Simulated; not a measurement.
A bare W wire along [110], 15 atoms a period, stretched and compressed along its axis from its relaxed period of 4.255 Å, atoms relaxed at each length.

Method: PBE (plane waves to 420 eV, PAW). Mesh 1×1×14. No spin polarisation, so a magnetic state wasn't tested. One-dimensional cell, images about 11 Å apart. An idealised model, cut from the bulk lattice. It keeps the symmetry and period of its start, so it need not be a minimum against all distortions. Values not marked SOC lack spin–orbit coupling. Buckling under compression is shut out by symmetry and the short period. Energies are free energies at a Fermi–Dirac width of 0.05 eV, from the unstrained cell.

```
strain (%)  energy (meV a period)  axial force (nN)
----------  ---------------------  ----------------
-3.0                         +124             -2.85
-1.5                            ?                 ?
0.0                             0             -0.03
+1.5                            ?                 ?
+3.0                         +115             +2.87
+6.0                         +447             +5.49
```

Problem. Fill in the missing entries.

Solution. 
- -1.5, energy (meV a period): +34
- -1.5, axial force (nN): -1.61
- +1.5, energy (meV a period): +29
- +1.5, axial force (nN): +1.46
